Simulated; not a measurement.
Base system: MoP (space group P-6m2, No. 187; a = 3.2350 Å, c = 3.1816 Å).

Structures relaxed with r2SCAN (PAW; 500 eV plane waves; no spin-orbit coupling).

Base:

Simulated powder pattern, Cu Kα, λ = 1.54184 Å (kinematic, ideal powder, no thermal factors, no anomalous dispersion; the 14 strongest lines at most, above 2 %, up to 2θ = 90°):

```
2θ (°)  I/Imax (%)    hkl
------  ----------  -----
28.05           18  (001)
31.94           65  (100)
43.02          100  (101)
56.93           26  (110)
57.97          8.1  (002)
64.64          9.9  (111)
66.78          7.3  (200)
67.74           14  (102)
73.93           19  (201)
85.64           16  (112)
```

The change: the cell is scaled by 0.9902 in all directions, atoms relaxed at fixed cell.

**Question.** Where do the lines fall after the change?

**Answer.** 
Simulated powder pattern, Cu Kα, λ = 1.54184 Å (kinematic, ideal powder, no thermal factors, no anomalous dispersion; the 14 strongest lines at most, above 2 %, up to 2θ = 90°):

| 2θ (°) | d (Å) | I/Imax (%) | hkl |
|---|---|---|---|
| 28.33 | 3.150 | 18 | (001) |
| 32.27 | 2.774 | 65 | (100) |
| 43.47 | 2.082 | 100 | (101) |
| 57.55 | 1.602 | 26 | (110) |
| 58.60 | 1.575 | 8.1 | (002) |
| 65.36 | 1.428 | 9.9 | (111) |
| 67.53 | 1.387 | 7.3 | (200) |
| 68.50 | 1.370 | 14 | (102) |
| 74.79 | 1.269 | 19 | (201) |
| 86.70 | 1.123 | 17 | (112) |

The indices refer to the base's conventional cell; one index is shown for lines that coincide.

The cells carry an imposed strain or load. No phonon test of stability was made. All final runs are without spin polarisation. An odd electron count without spin: MoP.
